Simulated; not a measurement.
**Amorphous indium oxide (In₂₀O₃₀)**

It comes from a melt-quench run on a machine-learned potential (CHGNet), relaxed afterwards by DFT. O atoms were pushed apart under 1.9 Å during the dynamics, to hinder bonds among them. The hot cell started wider than the set density and was brought back towards it in steps. It is the lowest in DFT energy of 2 quenches. It is a model cell: composition and starting density were chosen by hand, and all elements were melted together. No dispersion term was used.

Methods: PBE, scalar-relativistic without spin-orbit coupling; r2SCAN, scalar-relativistic without spin-orbit coupling; HSE06, scalar-relativistic without spin-orbit coupling; PBE0, scalar-relativistic without spin-orbit coupling. Geometry, pressure, stress and energy are those of the PBE run. Its sampling: a 2×2×2 Γ-centred mesh; Fermi-Dirac width 0.02 eV; no spin polarisation. Other functionals are single points at the zone centre (r2SCAN at 500 eV; exact exchange cut at the cell's faces), free to take moments where seeds were set. At PBE the levels at the filled edge of the gap are localised (band-tail or defect states).

The number of atoms in the cell is 50, the density (volume relaxed, without dispersion) is 6.44 g/cm³ and the volume per atom comes out as 14.31 Å³. The pressure on a 2×2×2 Γ-centred mesh comes out as 0.2 kbar, the largest force and stress component on that mesh (the relaxation ran on the zone centre alone) comes out as 0.12 eV/Å and 0.2 GPa and the energy relative to bixbyite In2O3 (lowest mix at this level among the phases computed, not always the ambient ones) is 17.1 kJ/mol-atom. The level gap on a 2×2×2 Γ-centred mesh (PBE) is 0.41 eV and the level gap at the zone centre (PBE) is 0.45 eV. The level gap at the zone centre (r2SCAN) is 0.87 eV and the level gap at the zone centre (HSE06) is 1.87 eV. The level gap at the zone centre (PBE0) is 2.60 eV.

Neighbours within In-In 3.12 Å, In-O 2.74 Å, O-O 1.58 Å count as bonded. Two cations that share two anions don't count as bonded, nor two that share one unless they lie closer than In-In 3.04 Å.

| Item | Result |
|---|---|
| Mean coordination of In by anions | 5.40 (1 with 4, 10 with 5, 9 with 6) |
| Mean coordination of O | 3.60 (12 with 3, 18 with 4) |
| Mean In-O bond | 2.206 Å (spread 0.113 Å, 108 counted) |
| Bond angle at In | mean 104.9°, spread 28.4° |

Its density started from a set value of 6.03 g/cm³. Cooling (nominally 180 K/ps over its main leg) ran many orders faster than in experiment, which tends to leave more defects and strain. Values belong to this one cell and scatter from quench to quench. Volume and shape were free in the relaxation.
